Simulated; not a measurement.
Data:

```
Ge
1.0
    0.00000     2.86879     2.86879
    2.86879     0.00000     2.86879
    2.86879     2.86879     0.00000
Ge
2
Direct
  0.50000   0.50000   0.50000
  0.75000   0.75000   0.75000
```

Level of theory: PBEsol, rigid bands (plane waves, PAW, scalar-relativistic). Condition of this run: hydrostatic pressure -2 GPa (the target of the relaxation). Geometry: cell and atoms relaxed with PBEsol, then loaded as said.

Q: Is this a good metal at this level?

A: No. No gap shows, but r2SCAN opens one on the same cell, so the missing gap may be the functional's error (that test had no spin-orbit coupling). N(E_F) = 0.031 states/eV a cell at 300 K and the Drude plasma energy along the best axis is 0.46 eV, several times under that of a simple or noble metal.

Spin-orbit coupling is left out; it can open or close a small gap.
